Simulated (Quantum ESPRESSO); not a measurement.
A zone-centre phonon calculation of TlIO3 (R3m, 5 atoms in the cell) with Quantum ESPRESSO.

Method: LDA (PZ), GBRV 1.5 ultrasoft (LDA) pseudopotentials (plane waves; Quantum ESPRESSO).

```
CELL_PARAMETERS angstrom
      3.16025    -1.82457     2.66340
      0.00000     3.64914     2.66340
     -3.16025    -1.82457     2.66340
ATOMIC_POSITIONS crystal
  Tl 0.00875 0.00875 0.00875
  I  0.50186 0.50186 0.50186
  O  0.90328 0.46189 0.46189
  O  0.46189 0.90328 0.46189
  O  0.46189 0.46189 0.90328
```

Reference input (self-consistent single point, DFT, LDA (PZ), plane waves, GBRV 1.5 ultrasoft (LDA) pseudopotentials): ecutwfc = 40 Ry; ecutrho = 200 Ry; occupations = smearing; smearing = fd; degauss = 0.00147 Ry; potentials = {Tl: tl_lda_v1.2.uspp.F.UPF, I: i_lda_v1.uspp.F.UPF, O: o_lda_v1.2.uspp.F.UPF}; K_POINTS = automatic 3 3 3 0 0 0; conv_thr = 1e-10 Ry; mixing_beta = 0.5. This run's input differs from it in these lines:

```diff
@@ -14,7 +14,6 @@
     ntyp = 3
-    ecutwfc = 40
-    ecutrho = 200
-    occupations = 'smearing'
-    smearing = 'fd'
-    degauss = 0.00147
+    ecutwfc = 24
+    ecutrho = 120
+    occupations = 'fixed'
+    nbnd = 27
 /
```

Step 2 (ph.x):

```fortran
phonons at the zone centre
&INPUTPH
    prefix = 'TlIO3'
    outdir = './work'
    tr2_ph = 1.0d-14
    fildyn = 'dyn.G'
    epsil = .true.
/
0.0 0.0 0.0
```

Step 3 (dynmat.x):

```fortran
&INPUT
    fildyn = 'dyn.G'
    asr = 'crystal'
/
```

Output (repeated stretches shortened):

Output of step 1:

```
     Self-consistent Calculation

     iteration #  1     ecut=    24.00 Ry     beta= 0.50

     negative rho (up, down):  4.785E-02 0.000E+00

     total energy              =    -305.44321655 Ry
     estimated scf accuracy    <       1.36108355 Ry

     iteration #  2     ecut=    24.00 Ry     beta= 0.50

     negative rho (up, down):  4.780E-02 0.000E+00

     total energy              =    -305.81947366 Ry
     estimated scf accuracy    <       0.60909615 Ry

     iteration #  3     ecut=    24.00 Ry     beta= 0.50

     negative rho (up, down):  4.764E-02 0.000E+00

     total energy              =    -305.92649739 Ry
     estimated scf accuracy    <       0.01234505 Ry

   [... 6 blocks of this kind left out ...]

     iteration # 10     ecut=    24.00 Ry     beta= 0.50

     negative rho (up, down):  4.753E-02 0.000E+00

     total energy              =    -305.92837132 Ry
     estimated scf accuracy    <          1.1E-10 Ry

     iteration # 11     ecut=    24.00 Ry     beta= 0.50

     negative rho (up, down):  4.753E-02 0.000E+00
     End of self-consistent calculation

     highest occupied, lowest unoccupied level (ev):     4.5763    8.5353

!    total energy              =    -305.92837132 Ry
     estimated scf accuracy    <          1.4E-11 Ry

     convergence has been achieved in  11 iterations

     negative rho (up, down):  4.753E-02 0.000E+00

     Forces acting on atoms (cartesian axes, Ry/au):

     atom    1 type  1   force =     0.00000000    0.00000000    0.00446961
     atom    2 type  2   force =     0.00000000    0.00000000   -0.01964435
     atom    3 type  3   force =     0.01627129   -0.00939424    0.00505825
     atom    4 type  3   force =     0.00000000    0.01878847    0.00505825
     atom    5 type  3   force =    -0.01627129   -0.00939424    0.00505825

     Total force =     0.039264     Total SCF correction =     0.000007

     negative rho (up, down):  4.753E-02 0.000E+00
          total   stress  (Ry/bohr**3)                   (kbar)     P=     -297.03
  -0.00201040   0.00000000   0.00000000         -295.74        0.00        0.00
   0.00000000  -0.00201040  -0.00000000            0.00     -295.74       -0.00
   0.00000000  -0.00000000  -0.00203677            0.00       -0.00     -299.62

   JOB DONE.
```

Output of step 2:

```
     Reading xml data from directory:

     ./work/TlIO3.save/

     G-vector sticks info
     --------------------
     sticks:   dense  smooth     PW     G-vecs:    dense   smooth      PW
     Sum         689     561    165                13799     9885    1587

     negative rho (up, down):  4.753E-02 0.000E+00
     Reading collected, re-writing distributed wavefunctions in ./work/

     Number and degeneracy of irreps per q-point
       N         xq(1)         xq(2)         xq(3)   N irreps
       1   0.000000000   0.000000000   0.000000000      10
        1   1   1   1   1   2   2   2   2   2

     Calculation of q =    0.0000000   0.0000000   0.0000000

     phonons at the zone centre

     bravais-lattice index     =            5
   [... lines left out ...]

     Representation     3      1 modes -  To be done

     Representation     4      1 modes -  To be done

     Representation     5      1 modes -  To be done

     Representation     6      2 modes -  To be done

     Representation     7      2 modes -  To be done

     Representation     8      2 modes -  To be done

     Representation     9      2 modes -  To be done

     Representation    10      2 modes -  To be done

     Alpha used in Ewald sum =   1.1000

     negative rho (up, down):  4.753E-02 0.000E+00
     Electric Fields Calculation

      iter #   1   av.it.:   8.7
      thresh= 1.000E-02 alpha_mix =  0.700 |ddv_scf|^2 =  1.455E-06

      iter #   2   av.it.:  16.7
      thresh= 1.206E-04 alpha_mix =  0.700 |ddv_scf|^2 =  5.277E-06

   [... 6 blocks of this kind left out ...]

      iter #   9   av.it.:  16.1
      thresh= 4.030E-08 alpha_mix =  0.700 |ddv_scf|^2 =  6.661E-15

     End of electric fields calculation
          Dielectric constant in cartesian axis

          (       4.563539459       0.000000000       0.000000000 )
          (      -0.000000000       4.563539459       0.000000000 )
          (       0.000000000       0.000000000       3.914733825 )

          Effective charges (d Force / dE) in cartesian axis without acoustic sum rule applied (asr)

           atom    1  Tl    Mean Z*:        1.34809
      Ex  (        1.41683        0.00000       -0.00000 )
      Ey  (        0.00000        1.41683       -0.00000 )
      Ez  (       -0.00000       -0.00000        1.21060 )
           atom    2  I     Mean Z*:        4.23073
      Ex  (        4.80073        0.00000       -0.00000 )
      Ey  (        0.00000        4.80073       -0.00000 )
      Ez  (       -0.00000       -0.00000        3.09073 )
           atom    3  O     Mean Z*:       -1.70100
   [... lines left out ...]
     freq (   4-   5) =         -6.0  [cm-1]   --> E    L_3        I+R
     freq (   6-   6) =         44.1  [cm-1]   --> A_1  L_1        I+R
     freq (   7-   7) =         72.4  [cm-1]   --> A_2  L_2
     freq (   8-   9) =        135.7  [cm-1]   --> E    L_3        I+R
     freq (  10-  11) =        236.3  [cm-1]   --> E    L_3        I+R
     freq (  12-  12) =        289.3  [cm-1]   --> A_1  L_1        I+R
     freq (  13-  14) =        675.8  [cm-1]   --> E    L_3        I+R
     freq (  15-  15) =        712.8  [cm-1]   --> A_1  L_1        I+R
   JOB DONE.
```

Output of step 3:

```
     diagonalizing the dynamical matrix ...

 q =      0.00000000     0.00000000     0.00000000
 **************************************************************************
     freq (    1) =      -0.985376 [THz] =     -32.868594 [cm-1]
 (  0.000000   0.000000     0.300164   0.000000    -0.000000   0.000000   )
 ( -0.000000   0.000000    -0.296657   0.000000     0.000000   0.000000   )
 ( -0.046565   0.000000    -0.520676   0.000000    -0.116714   0.000000   )
 ( -0.000000   0.000000    -0.440023   0.000000     0.233428   0.000000   )
 (  0.046565   0.000000    -0.520676   0.000000    -0.116714   0.000000   )
     freq (    2) =      -0.985375 [THz] =     -32.868575 [cm-1]
 (  0.300164   0.000000    -0.000000   0.000000    -0.000000   0.000000   )
   [... lines left out ...]
     freq (   15) =      21.368485 [THz] =     712.775949 [cm-1]
 (  0.000000   0.000000     0.000000   0.000000     0.000278   0.000000   )
 ( -0.000000   0.000000     0.000000   0.000000    -0.111336   0.000000   )
 (  0.427118   0.000000    -0.246597   0.000000     0.293193   0.000000   )
 (  0.000000   0.000000     0.493193   0.000000     0.293193   0.000000   )
 ( -0.427118   0.000000    -0.246597   0.000000     0.293193   0.000000   )
 **************************************************************************
```

The run converged in 11 iterations. 

Summary of the result:
Free energy E − TS: -4162.3675 eV
Top of the valence band (on the code's own zero): 4.58 eV
Gap on the k-point mesh: 3.96 eV
Pressure: -29.70 GPa (mostly an artefact of the low 24 Ry cutoff; the reference input at 40 Ry gives -3.35 GPa for the same cell)
Largest force (vector length): 0.505 eV/Å
Zone-centre frequencies (cm⁻¹; negative means imaginary): -33, -33, 0, 0, 0, 43, 72, 136, 136, 236, 236, 289, 676, 676, 713
ε∞ at this k-point mesh, which may be far from converged in small-gap cells (xx, yy, zz): 4.56, 4.56, 3.91
Born charges at this mesh (mean of the diagonal, e, after imposing the acoustic sum rule, unlike those in the output of step 2): Tl 1.25, I 4.14, O -1.80, O -1.80, O -1.80

The starting cell comes from a database of computed structures (which also holds hypothetical and non-ambient phases and stackings), without a prior relaxation at this level. With such large forces left on the atoms and a cutoff of only 24 Ry, the imaginary modes don't show that the relaxed crystal is unstable, and the other frequencies may also shift at a higher cutoff. Its lattice was rescaled by up to half a per cent. Spin-orbit coupling is off. The frequencies listed for the zone centre hold no LO-TO term.
